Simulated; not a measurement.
Take YN in the rock salt structure (space group Fm-3m, No. 225; a = 4.9058 Å) as the base. Axes: x, y, z lie along the cube axes.

Level of theory: PBE, no SOC.

For the base:

- Valence-band top at Γ: 0.00, 0.00, 0.00 eV
- Band gap: 0.21 eV

The change: a pure shear with ε_xy = ε_yx = -0.0058, atoms relaxed at fixed cell.

Problem. Predict the new valence-band top at Γ and band gap.

Solution. The valence-band top at Γ (three highest levels, from the VBM) goes from 0.00, 0.00, 0.00 eV to 0.00, -0.03, -0.05 eV; the band gap drops by 0.03 eV, from 0.21 eV to 0.18 eV.

The cells carry an imposed strain or load. Stability against distortions was not tested. The base started in Pnma and relaxed to Fm-3m at this level. A zero or small gap of YN can be the functional's error rather than a property of the material.
